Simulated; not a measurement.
The reference is InSb in the rock salt structure (space group Fm-3m, No. 225; a = 6.088 Å). Axes: x, y, z lie along the cube axes.

Method: r2SCAN (plane waves to 500 eV, PAW, no SOC).

Base values:

| Property | Value |
|---|---|
| Pressure | 0.0 GPa |
| Band gap | zero |
| Space group | Fm-3m (No. 225) |

It is then changed as follows: strain tensor (xx, yy, zz, yz, xz, xy) = (−1.43, +2.42, +0.64, −1.01, −1.46, +0.83) %; the atoms relax in the strained cell.

Question: What does the calculation give for the pressure after the change?

Answer: The pressure goes from zero to -0.7 GPa.

Question: How does this affect the energy relative to the base?

Answer: The energy goes up by 8.1 meV/atom.

Question: What does the calculation give for the band gap after the change?

Answer: The band gap is still zero.

Question: What happens to the space group?

Answer: The space group changes from Fm-3m (No. 225) to P-1 (No. 2).

Relaxations keep the symmetry of their start, so a distortion to a lower symmetry or another phase is not found. This is not the ambient-pressure structure of InSb.

The program is a quantum-chemistry and plane-wave code.
